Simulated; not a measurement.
Cs2AgBiBr6: response to strain

Base system: Cs2AgBiBr6 (space group Fm-3m, No. 225).

```
CELL_PARAMETERS angstrom
      0.00000     5.73845     5.73845
      5.73845     0.00000     5.73845
      5.73845     5.73845     0.00000
ATOMIC_POSITIONS crystal
  Cs 0.25000 0.25000 0.25000
  Cs 0.75000 0.75000 0.75000
  Ag 0.50000 0.50000 0.50000
  Bi 0.00000 0.00000 0.00000
  Br 0.74865 0.25135 0.25135
  Br 0.25135 0.74865 0.74865
  Br 0.25135 0.74865 0.25135
  Br 0.74865 0.25135 0.74865
  Br 0.25135 0.25135 0.74865
  Br 0.74865 0.74865 0.25135
```

Cartesian axes are those of the cell as printed.

Strains are applied to the cell and any free atomic positions relax; under biaxial strain the out-of-plane vector relaxes too.

Levels (PAW, earlier PAW set): PBE (420 eV, no spin-orbit coupling); r2SCAN (500 eV, no SOC).

The base cell above is that of PBE; each level relaxes its own structures.

```tsv
case	band gap, PBE	band gap, r2SCAN
biaxial strain −4.07 %, plane normal [001], relaxed out of plane	1.04 eV	1.36 eV
biaxial strain −0.96 %, plane normal [110], relaxed out of plane	1.26 eV	1.60 eV
isotropic strain −3.34 %	1.15 eV	…
uniaxial strain ε_yy = −0.57 %	1.29 eV	…
uniaxial strain ε_zz = −3.52 %	1.13 eV	1.46 eV
uniaxial strain ε_zz = +0.39 %	1.33 eV	1.67 eV
strain tensor (xx, yy, zz, yz, xz, xy) = (+1.88, +1.91, +0.97, +0.44, −1.18, −0.85) %	1.35 eV	…
strain tensor (xx, yy, zz, yz, xz, xy) = (+1.71, +0.72, −1.30, −0.90, −0.90, +0.93) %	1.24 eV	…
```

Problem. Complete the table.

Solution. 
- isotropic strain −3.34 %, band gap, r2SCAN: 1.48 eV
- uniaxial strain ε_yy = −0.57 %, band gap, r2SCAN: 1.64 eV
- strain tensor (xx, yy, zz, yz, xz, xy) = (+1.88, +1.91, +0.97, +0.44, −1.18, −0.85) %, band gap, r2SCAN: 1.70 eV
- strain tensor (xx, yy, zz, yz, xz, xy) = (+1.71, +0.72, −1.30, −0.90, −0.90, +0.93) %, band gap, r2SCAN: 1.57 eV

PBE lies below r2SCAN in every row, by 0.32 eV to 0.35 eV. They put the cases in the same order.

All runs use a Γ-centred 5×5×5 k-mesh, which holds neither X nor L, the zone-boundary points where the band edges of cubic Cs2AgBiBr6 lie, so gaps read on it can come out too wide. With Bi present, leaving out spin-orbit coupling can change the band edges. Stability against distortions was not tested.
